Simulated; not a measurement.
Step 4 of the relaxation of B on the Si site + C vacancy in 4H silicon carbide, charge +1: positions (Å) and forces (eV/Å). Method: PBE, PAW (plane waves to 420 eV). 2×2×2 shifted k-points, no spin polarisation. The relaxation began from host sites, with small random moves.

```
95
Lattice="9.2823 0.0000 0.0000 0.0000 10.7182 0.0000 0.0000 0.0000 10.1293" Properties=species:S:1:pos:R:3:forces:R:3 pbc="T T T"
Si    -0.0014    -0.0145     5.1068    0.0041   -0.0297    0.0759
Si    -0.0005     0.0220    10.1309   -0.0042   -0.0421   -0.0123
B     -0.0002     1.7920     2.1117   -0.0027   -0.0576   -0.2785
Si    -0.0005     3.5880     7.6123   -0.0011   -0.0222   -0.0172
Si     1.5572     0.8897     7.6126   -0.0275    0.0050   -0.0250
Si     1.5671     2.6902     5.1066    0.0554    0.0410    0.0713
Si     1.5298     2.6714    10.1336    0.0608    0.0499   -0.0358
Si     1.5095     4.4311     2.5196    0.0136    0.0038   -0.0112
C      0.0000     0.1519     1.9238   -0.0065    0.2137    0.0673
C     -0.0002     0.0177     6.9751   -0.0136   -0.0082    0.0072
C     -0.0007     3.5800     9.5028   -0.0026    0.0072   -0.0110
C      1.5495     0.8944     9.5014    0.0076   -0.0061   -0.0066
C      1.4246     2.6114     1.9269   -0.1788   -0.1148    0.0579
C      1.5361     2.6747     6.9756    0.0101    0.0128    0.0016
C      1.5220     4.4422     4.4317   -0.0139   -0.0207    0.0105
Si    -0.0002     5.3676     5.0721   -0.0063    0.0198    0.0039
Si    -0.0005     5.3704    10.1301   -0.0003   -0.0094    0.0231
Si    -0.0005     7.1617     2.5304    0.0003   -0.0004    0.0135
Si    -0.0007     8.9332     7.6085    0.0009    0.0048   -0.0053
Si     1.5461     6.2600     7.6046    0.0040    0.0097   -0.0085
Si     1.5365     8.0484     5.0709    0.0017   -0.0147   -0.0130
Si     1.5476     8.0493    10.1357   -0.0110    0.0095    0.0097
Si     1.5303     9.8815     2.5174    0.0075    0.0109    0.0012
C     -0.0004     5.3731     1.8978   -0.0081    0.0050    0.0070
C     -0.0004     5.3653     6.9661    0.0003   -0.0018    0.0016
C     -0.0005     7.1516     4.4382   -0.0027    0.0018   -0.0034
C     -0.0007     8.9485     9.5153    0.0022   -0.0048   -0.0015
C      1.5461     6.2614     9.5065    0.0025    0.0056    0.0011
C      1.5366     8.0723     1.9056   -0.0081   -0.0138   -0.0063
C      1.5446     8.0489     6.9664   -0.0076    0.0031   -0.0001
C      1.5361     9.8647     4.4299    0.0015    0.0079    0.0131
Si     3.0990    -0.0020     5.0722    0.0175   -0.0132   -0.0092
Si     3.0979    -0.0009    10.1283   -0.0054   -0.0063    0.0225
Si     3.0547     1.7772     2.5182    0.0107   -0.0137   -0.0001
Si     3.0961     3.5774     7.6100   -0.0034   -0.0003   -0.0100
Si     4.6407     0.8933     7.6040   -0.0071   -0.0068   -0.0106
Si     4.6410     2.6946     5.0721   -0.0125    0.0196   -0.0058
Si     4.6399     2.6761    10.1395    0.0028    0.0122    0.0168
Si     4.6405     4.4645     2.5303   -0.0023    0.0093    0.0130
C      3.0996    -0.0001     1.8958    0.0064   -0.0015    0.0022
C      3.0952     0.0012     6.9649    0.0031    0.0012    0.0016
C      3.0719     1.7802     4.4318   -0.0018   -0.0087    0.0023
C      3.0854     3.5682     9.5187    0.0081    0.0046   -0.0054
C      4.6402     0.8960     9.5027    0.0042   -0.0047   -0.0021
C      4.6403     2.6742     1.9103    0.0040    0.0270   -0.0081
C      4.6407     2.6806     6.9672   -0.0020    0.0076    0.0068
C      4.6406     4.4701     4.4391   -0.0020    0.0000   -0.0088
Si     3.0898     5.3554     5.0710    0.0107    0.0005   -0.0039
Si     3.0884     5.3609    10.1373   -0.0043   -0.0167    0.0123
Si     3.0802     7.1469     2.5316   -0.0181    0.0044    0.0276
Si     3.0970     8.9318     7.6037    0.0008   -0.0032   -0.0069
Si     4.6407     6.2517     7.6048    0.0001    0.0040   -0.0072
Si     4.6406     8.0324     5.0693   -0.0020   -0.0039   -0.0064
Si     4.6406     8.0355    10.1341   -0.0011    0.0051   -0.0030
Si     4.6404     9.8198     2.5307    0.0000   -0.0043    0.0091
C      3.0736     5.3416     1.9079    0.0088    0.0015   -0.0015
C      3.0891     5.3578     6.9675   -0.0025   -0.0086    0.0035
C      3.0812     7.1481     4.4397   -0.0031   -0.0057   -0.0041
C      3.0958     8.9332     9.5046    0.0054    0.0011   -0.0031
C      4.6406     6.2469     9.5091   -0.0007   -0.0018    0.0012
C      4.6406     8.0276     1.9046   -0.0009   -0.0157   -0.0255
C      4.6406     8.0359     6.9654    0.0000    0.0015    0.0041
C      4.6400     9.8220     4.4380   -0.0003    0.0064   -0.0008
Si     6.1807    -0.0021     5.0722   -0.0119   -0.0154   -0.0104
Si     6.1829    -0.0005    10.1284    0.0069   -0.0122    0.0234
Si     6.2263     1.7768     2.5177   -0.0166   -0.0104    0.0077
Si     6.1848     3.5776     7.6104    0.0001    0.0004   -0.0095
Si     7.7236     0.8897     7.6122    0.0365    0.0119   -0.0238
Si     7.7134     2.6908     5.1069   -0.0557    0.0309    0.0652
Si     7.7505     2.6716    10.1333   -0.0542    0.0437   -0.0343
Si     7.7714     4.4303     2.5191   -0.0061    0.0086   -0.0088
C      6.1815    -0.0003     1.8962   -0.0048    0.0002   -0.0053
C      6.1854     0.0012     6.9647    0.0025    0.0008    0.0048
C      6.2086     1.7800     4.4317    0.0148   -0.0060   -0.0001
C      6.1948     3.5683     9.5191   -0.0046    0.0016   -0.0084
C      7.7315     0.8944     9.5011   -0.0094   -0.0046   -0.0055
C      7.8564     2.6099     1.9266    0.1808   -0.0927    0.0592
C      7.7445     2.6758     6.9757   -0.0039   -0.0082    0.0054
C      7.7595     4.4421     4.4314    0.0156   -0.0189    0.0119
Si     6.1915     5.3546     5.0710   -0.0106    0.0111   -0.0032
Si     6.1924     5.3609    10.1375    0.0035   -0.0165    0.0136
Si     6.2009     7.1468     2.5318    0.0212    0.0047    0.0267
Si     6.1841     8.9319     7.6040   -0.0007   -0.0073   -0.0115
Si     7.7352     6.2598     7.6050   -0.0068    0.0120   -0.0121
Si     7.7442     8.0478     5.0710    0.0005   -0.0177   -0.0120
Si     7.7336     8.0491    10.1362    0.0084    0.0118    0.0058
Si     7.7513     9.8823     2.5178   -0.0114   -0.0029   -0.0002
C      6.2073     5.3414     1.9081   -0.0038    0.0018   -0.0051
C      6.1922     5.3575     6.9676    0.0017   -0.0038    0.0040
C      6.1997     7.1475     4.4397    0.0041   -0.0033   -0.0018
C      6.1853     8.9334     9.5048   -0.0049    0.0000   -0.0019
C      7.7349     6.2611     9.5069   -0.0008    0.0089   -0.0021
C      7.7448     8.0724     1.9058    0.0039   -0.0101   -0.0044
C      7.7364     8.0487     6.9664    0.0071    0.0034    0.0051
C      7.7434     9.8638     4.4308    0.0084    0.0217    0.0003
```

The cell's energy here lies 0.008 eV above the relaxed end, reached after 6 steps.
